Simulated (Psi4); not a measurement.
Psi4 1.11, unrestricted B3LYP/def2-tzvp: B(H)3(PH3) anion (B.P), charge -1, multiplicity 2, 8 atoms. The geometry is a generated start, not checked to be a minimum at this level.

```yaml
task: energy
method: b3lyp
basis: def2-tzvp
memory: 3 GB
maxiter: 100
keys_of_the_molecule_block: symmetry c1
scf_type: df (default)
e_convergence: 1e-06 (default)
d_convergence: 1e-06 (default)
dft_radial_points: 75 (default)
dft_spherical_points: 302 (default)
basis_functions: 104
grid_points: 173980
```

```xyz
8

B      0.3660     0.8558     0.5952
H      1.4990     0.5940     0.8542
H      0.2477     1.7934    -0.1315
H     -0.3517     0.8865     1.5468
P     -0.2597    -0.6238    -0.4296
H      0.3423    -0.9621    -1.6347
H     -1.5661    -0.6386    -0.9010
H     -0.2773    -1.9052     0.1005
```

Charge -1 and multiplicity 2 are set for this test and not shown to be the ground state.

With the defaults (guess = auto, which took SAD, damping_percentage = 0, diis = true, scf_initial_accelerator = adiis, diis_max_vecs = 10, soscf = false, soscf_start_convergence = 0.01) it converges in 12 SCF iterations. One run each on 2 threads, with these changes:
- damping_percentage = 60
- guess = modhuckel
- diis_max_vecs = 20
- diis_max_vecs = 3
- guess = huckel
- soscf = true, soscf_start_convergence = 0.001
- damping_percentage = 60, diis = false, scf_initial_accelerator = none
- scf_initial_accelerator = none
- guess = gwh

### Question
Which runs fail or end elsewhere than the default run?

### Answer
No convergence: damping_percentage = 60; damping_percentage = 60, diis = false, scf_initial_accelerator = none (the run ends without SCF convergence in 100 iterations). Another solution: guess = gwh (360 meV higher); guess = huckel (370 meV higher); guess = modhuckel (370 meV higher). The rest reach the solution of the defaults.

```csv
setting,SCF iterations,JK calls,end
"soscf = true, soscf_start_convergence = 0.001",8,29,same solution
the defaults,12,13,same solution
scf_initial_accelerator = none,12,13,same solution
diis_max_vecs = 20,12,13,same solution
diis_max_vecs = 3,16,17,same solution
guess = gwh,29,29,"other solution, 360 meV higher"
guess = modhuckel,33,50,"other solution, 370 meV higher"
guess = huckel,46,63,"other solution, 370 meV higher"
damping_percentage = 60,100,101,no convergence
"damping_percentage = 60, diis = false, scf_initial_accelerator = none",100,101,no convergence
```

An SOSCF iteration holds several JK calls; a Hückel guess adds calls on atoms.
